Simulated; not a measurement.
The reference is Ti in the hcp (Mg type) structure (space group P6_3/mmc, No. 194; a = 2.936 Å, c = 4.636 Å).

The other end (x = 1) is Hf in the hcp (Mg type) structure (space group P6_3/mmc, No. 194): 22.35 Å³/atom, gap zero.

All numbers come from r2SCAN (PAW; 500 eV plane waves; no spin-orbit coupling).

Before the change:

The shortest interatomic distance is 2.872 Å.

Modification: Hf replaces 50.0 % of the Ti, ordered in a cell of 8 atoms (starting symmetry P2_1/m) and fully relaxed.

Tabulated Pauling electronegativity and covalent radius: Ti 1.54, 1.60 Å; Hf 1.30, 1.75 Å.

Starting cell:

```
CELL_PARAMETERS angstrom
      0.00000     0.00000    -4.85160
     -4.60826    -2.66058     0.00000
     -3.07217     5.32116     0.00000
ATOMIC_POSITIONS crystal
  Ti 0.25000 0.83333 0.25000
  Ti 0.25000 0.33333 0.00000
  Hf 0.25000 0.83333 0.75000
  Hf 0.25000 0.33333 0.50000
  Ti 0.75000 0.66667 0.00000
  Ti 0.75000 0.16667 0.75000
  Hf 0.75000 0.66667 0.50000
  Hf 0.75000 0.16667 0.25000
```

Task: What happens to the mixing energy?

Result: The mixing energy comes out as +0.03 eV/atom (to 0.01 eV only: unlike meshes or grids).

Task: What happens to the shortest interatomic distance?

Result: The shortest interatomic distance increases by 0.062 Å (2.872 Å → 2.934 Å).

Each cell is one ordered arrangement of few atoms, which overstates ordering effects compared with a random alloy. No phonon test of stability was made. The final runs are not spin-polarised.
